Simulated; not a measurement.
## Response to strain in CdS

Start from CdS in the wurtzite structure (space group P6_3mc, No. 186; a = 4.124 Å, c = 6.708 Å). Axes: x lies along a and z along c of the hexagonal cell.

Strains are applied to the cell and any free atomic positions relax; under biaxial strain the out-of-plane vector relaxes too.

All numbers come from PBEsol, scalar-relativistic without spin-orbit coupling.

| change | band gap | volume per atom | electron mass |
|---|---|---|---|
| base | 1.09 eV | 24.71 Å³ | 0.11 mₑ along c, 0.12 mₑ across (at Γ) |
| biaxial strain −3.00 %, plane normal [001], relaxed out of plane | 1.00 eV | 23.91 Å³ | 0.11 mₑ out of plane, 0.13 mₑ in plane (at Γ) |
| biaxial strain −2.40 %, plane normal [001], relaxed out of plane | 1.03 eV | 24.07 Å³ | 0.11 mₑ along k, 0.12 mₑ across (at Γ) |
| biaxial strain −1.80 %, plane normal [001], relaxed out of plane | 1.05 eV | 24.23 Å³ | 0.11 mₑ out of plane, 0.12 mₑ in plane (at Γ) |
| biaxial strain −1.20 %, plane normal [001], relaxed out of plane | 1.07 eV | 24.39 Å³ | 0.11 mₑ out of plane, 0.12 mₑ in plane (at Γ) |
| biaxial strain −0.60 %, plane normal [001], relaxed out of plane | 1.08 eV | 24.55 Å³ | 0.11 mₑ out of plane, 0.12 mₑ in plane (at Γ) |

Effective masses come from finite differences of ±0.01 Å⁻¹. Along k means along the line from Γ to the band edge. No phonon test of stability was made.
